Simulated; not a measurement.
CdS (P6_3mc) under uniaxial stress along c (compression positive): hole mass along x by r2SCAN with spin-orbit coupling, rigid bands (plane waves, PAW). The unloaded cell, whose axes the loads refer to:

Space group P6₃mc (No. 186); a = 4.1238 Å, b = 4.1238 Å, c = 6.7100 Å, α = 90.00°, β = 90.00°, γ = 120.00°

| atom | site | symmetry | x | y | z |
|---|---|---|---|---|---|
| Cd | 2b | 3m. | 0.6667 | 0.3333 | 0.4992 |
| S | 2b | 3m. | 0.3333 | 0.6667 | 0.3758 |

```csv
uniaxial stress along c (compression positive) (GPa),volume per atom (Å³),hole mass along x (mₑ)
-1.6,24.91,?
-0.8,24.81,1.07
0,24.71,1.16
3.2,24.19,1.56
```

**Question.** Fit a straight line to ln(hole mass along x) against the load over the rows given, and predict the row at -1.6 GPa.

**Answer.** The means are x̄ = 0.800 GPa and ȳ = 0.2203; Σ(x − x̄)(y − ȳ) = 0.8403 and Σ(x − x̄)² = 8.960, so the slope is 9.38 % per GPa, and the rows given lie within 0.32 % of the line. At -1.6 GPa the line gives 0.995 mₑ; the calculation gives 1.05 mₑ, 5.2 % from it, so the trend bends or changes character over this range.

Masses are for dilute carriers at 300 K, harmonic means over directions unless an axis is named. Stresses and pressures are the targets of the relaxation. The structure type is held at every load. Geometry: cell and atoms relaxed with PBEsol.
